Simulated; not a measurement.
A structure of SiC 3C slid on a glide plane off equilibrium:

```
CELL_PARAMETERS angstrom
      3.09704     0.00000     0.00000
     -1.54852     2.68211     0.00000
      0.61941     0.00000    15.17233
ATOMIC_POSITIONS crystal
  Si 0.00000 0.00000 0.00000
  C  0.97500 0.00000 0.12500
  Si 0.30000 0.66667 0.16667
  C  0.27500 0.66667 0.29167
  Si 0.60000 0.33333 0.33333
  C  0.57500 0.33333 0.45833
  Si 0.90000 0.00000 0.50000
  C  0.87500 0.00000 0.62500
  Si 0.20000 0.66667 0.66667
  C  0.17500 0.66667 0.79167
  Si 0.50000 0.33333 0.83333
  C  0.47500 0.33333 0.95833
```

All values below come from PBE (plane waves to 420 eV, PAW). Spin–orbit coupling is left out. Its k-point mesh 9×9×2, Fermi–Dirac width 0.01 eV.

### Question
What forces act on the atoms (eV/Å, in the order given)?

### Answer
```
atom       Fx       Fy      Fz
----  -------  -------  ------
Si1   -13.390  -12.211   8.300
C2     -0.362   -0.228   0.001
Si3     0.074   -0.015  -0.082
C4     -0.047   -0.012  -0.012
Si5     0.006    0.003   0.011
C6     -0.006   -0.002  -0.011
Si7     0.002    0.001   0.010
C8      0.000    0.000  -0.010
Si9     0.003    0.004   0.018
C10    -0.014    0.010  -0.005
Si11    0.202    0.090   0.148
C12    13.533   12.361  -8.368
```
